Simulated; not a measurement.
# TiB2 (model structure, started from the Al2Cu type, P4/mmm, No. 123, 3 atoms in the cell spanned by a and c): properties by level of theory

| level (code) | equilibrium lattice constant a (Å) | c axis length (Å) |
|---|---|---|
| PBE | 2.950 | 3.486 |
| PBEsol | 2.925 | 3.462 |
| PBE-D3(BJ) | 2.912 | 3.465 |

The program's density-functional and Hartree–Fock values are scalar-relativistic unless marked +SOC, with PAW data made under PBE.

Computed values are for the static lattice.

A model structure was made by putting elements into a prototype or built by hand; it is no filed structure, need not be a known phase, and can be a saddle point held by its symmetry.

The program is a first-principles code.
